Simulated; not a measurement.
**Seebeck coefficient of heavily doped n-type GeO2 (P4_2/mnm)**

GeO₂ (P4_2/mnm), n-type; conventional cell a = 4.4279 Å, b = 4.4279 Å, c = 2.8842 Å, α = 90.00°, β = 90.00°, γ = 90.00°. All values below come from PBEsol, rigid bands (plane waves, PAW, scalar-relativistic). Geometry: cell and atoms relaxed with PBEsol. Sums run over bands interpolated from the self-consistent mesh; computed gap 1.56 eV. |S| is the size of the Seebeck coefficient, averaged over directions. Temperature 300 K; every row lies over 1.5 times the effective density of states N_c. For a degenerate gas in one parabolic band with a constant relaxation time, |S| = π²k_B²T·m*/(eħ²(3π²n)^(2/3)), a line through zero in x = (n/10¹⁹ cm⁻³)^(-2/3) with slope 650 μV/K × m*/mₑ.

```
electron density (cm⁻³)      x  |S| (μV/K)
-----------------------  -----  ----------
1e19                     1.000           ?
3e19                     0.481          73
1e20                     0.215          35
3e20                     0.104          18
1e21                     0.046          10
```

Taking a straight line for |S| over the 4 complete rows: With u = x - 0.21, the rows have u = 0.27100, 0.00500, -0.10600, -0.16400. Means: u 0.0015000, |S| 34.0. About the means, the sum of products is 16.206 and the sum of squares of u is 0.11159; the slope is their ratio. Least squares gives |S| = 33.8 + 145.2·u. Residuals (row less fit): -0.1, 0.5, -0.4, 0.0; standard error 0.5 (degrees of freedom: 2). The slope gives m* ≈ 145.2/650 = 0.22 mₑ, and the line's value at x = 0 is 3 μV/K, where the simple form has zero.

Question: Estimate the missing |S| (x = 1.000); what did the run itself give?

Answer: u = 0.79000, so |S| = 33.8 + 145.2 × 0.79000 = 148.5 μV/K. The calculation gives 132 μV/K, 16.5 μV/K below the prediction (13.5 % of the range of |S| in the table). The row lies outside the fitted rows, so this is an extrapolation. From the scatter of the fitted rows alone, a prediction at this place has a standard error of 1.2 μV/K, so the miss is 13.9 times that.

 The withheld row is the least degenerate, at 3.8 times N_c. From the dilute limit the run's density-of-states mass is 0.22 mₑ. Within a few times N_c even one parabolic band lies under the degenerate line, which lowers the slope and lifts the intercept; non-parabolic bands and further valleys enter both too. Series that bend far from a line aren't tabulated. Rigid bands with a gap fixed in temperature, one relaxation time for all states and one kind of carrier; polarons and phonon drag are left out, and so is whether such doping can be reached. Spin-orbit coupling is left out.
